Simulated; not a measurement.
**RbCl under a change: Li interstitial (started 2.37 Å from the nearest host atom), symmetric start**

Base system: a 16-atom supercell of RbCl in the rock salt structure (space group Fm-3m, No. 225; a = 6.698 Å) at its relaxed geometry.

Now apply this change: a neutral Li interstitial (started 2.37 Å from the nearest host atom), symmetric start, atoms relaxed at fixed cell.

Computed with DFT with PBE, PAW potentials and a 420 eV plane-wave cutoff, without spin-orbit coupling. Γ-centred 3×3×3 mesh, Fermi–Dirac width 0.01 eV.

```json
[
 {"quantity": "pressure", "base": "0.0 GPa", "changed": "1.2 GPa", "shift": "+1.2 GPa"},
 {"quantity": "largest displacement of a host atom from its site in the perfect cell", "base": "–", "changed": "0.55 Å", "shift": "–"},
 {"quantity": "final site of the added atom", "base": "–", "changed": "2 Cl at 2.20 Å (linear)", "shift": "–"}
]
```

The magnetic state is the one reached from the starting moments; the real material's order can differ, and small cells can't hold many antiferromagnetic ones. In so small a cell the defect repeats every few ångströms: this is an ordered compound, not a dilute defect. The mesh was chosen for an insulator and is coarse for the gapless case. The defect started on the symmetric site and kept its symmetry, so it may sit on a saddle. Starting moments died away, wholly or in part, for Li interstitial (started 2.37 Å from the nearest host atom); another magnetic solution may exist. The defect cell is spin-polarised and ends with 0.0 μB.
